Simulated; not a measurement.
Hops of point defects in monoclinic ZrO2, each between lowest sites run for its defect: PBE bands (plane waves to 420 eV, PAW, climbing-image NEB) beside r2SCAN single points (500 eV) at the PBE geometries. Static nuclei, no finite-size correction. The rows are a random draw from the bands that converged and passed our checks of state and shape. Saddle orders were checked for a part of the study's bands only and are not shown. Vacancies start on their lattice site; split forms were not set up. Charge states are imposed.

```tsv
Row	Defect	Route	Hop (Å)	Cell and PBE mesh	r2SCAN k-points	PBE barrier x (eV)	r2SCAN barrier y (eV)
1	interstitial N, charge -1	N moves farthest	2.01	96 sites, Γ	same mesh	1.41	1.51
2	interstitial O, charge -2	O moves farthest	1.12	96 sites, Γ	same mesh	0.22	0.23
3	interstitial Ag, charge +1	Ag moves farthest	1.57	96 sites, Γ	same mesh	0.29	0.29
4	interstitial Mg, charge +2	Mg moves farthest	3.48	96 sites, Γ	same mesh	2.45	2.50
5	interstitial Ti, charge +4	Ti moves farthest	3.41	96 sites, Γ	same mesh	2.80	2.96
6	Al-vacancy pair (Al on Zr, O vacant), charge +1	a nearby O jumps into the vacancy (Al-vacancy distance between ideal sites 2.06 → 2.08 Å)	2.82	96 sites, Γ	same mesh	1.40	1.49
7	Zr vacancy, charge -4	a nearby Zr jumps into the vacancy	3.02	96 sites, Γ	same mesh	1.98	?
```

### Question
Fit a straight line y = a x + b to rows 1 to 6, predict row 7, and compare with the computed value.

### Answer
Means: x̄ = 1.428, ȳ = 1.497 eV. Sums: Sxx = 5.682, Sxy = 5.936 eV². So a = Sxy/Sxx = 1.045 and b = ȳ − a x̄ = 0.005 eV, with a scatter of 0.04 eV about the line. Row 7: 1.045 × 1.98 + 0.005 ≈ 2.07 eV. The computed r2SCAN value is 2.10 eV, +0.03 eV from the line, within the scatter. The line only summarises these rows of one host.
